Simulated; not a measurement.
The parent structure is InPd in the CsCl type structure (space group Pm-3m, No. 221; relaxed with 0.1 eV smearing).

```
InPd
1.0
    3.30629     0.00000     0.00000
    0.00000     3.30629     0.00000
    0.00000     0.00000     3.30629
In Pd
1 1
Direct
  0.50000   0.50000   0.50000
  0.00000   0.00000   0.00000
```

Cartesian axes are those of the cell as printed.

The values are results of PBE/PAW, spin-orbit coupling left out, not measurements.

Base values:

| Property | Value |
|---|---|
| Shortest interatomic distance | 2.863 Å |

One thing is altered: tensor shear ε_xy = +0.29 % (engineering shear γ = 0.0058), atoms relaxed at fixed cell.

Problem. What does the calculation give for the stress after the change?

Solution. The stress (xx, yy, zz, yz, xz, xy; compression positive) amounts to (0.0, 0.0, 0.0, 0.0, 0.0, -0.3) GPa.

Problem. Estimate the effect on the energy relative to the base.

Solution. The energy stays essentially unchanged.

Problem. Estimate the effect on the shortest interatomic distance.

Solution. The shortest interatomic distance decreases by 0.0055 Å, from 2.863 Å to 2.858 Å.

The cells carry an imposed strain or load. No phonon test of stability was made. All final runs are without spin polarisation.
